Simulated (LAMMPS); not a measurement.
Melts of Au (fcc) with 75 % of Au sites Pd cooled to 300 K at several rates.

All values are model results, not measurements: classical MD, pair style eam, the elements' _u3.eam files (universal-3 set of Foiles, Baskes and Daw), run in LAMMPS.

```tsv
cooling rate (K/s)	energy above the crystal	state	density	coordination number of Au by Pd	rough cost
1e+12	0.010 eV/atom	crystallised	13.9 g/cm³ (one sample)	9.2 (counted to 3.34 Å)	60 core-minutes
1e+13	0.069 eV/atom	partly crystallised	13.7 g/cm³ (one sample)	10.1 (counted to 3.58 Å)	8 core-minutes
1e+14	0.074 eV/atom	glass	13.7 g/cm³ (one sample)	10.2 (counted to 3.66 Å)	4 core-minutes
```

Costs are rough and include melting and analysis.

Caution (rows 1e+12; 1e+13): the cell keeps the atom count and shape of the starting crystal, which eases freezing.
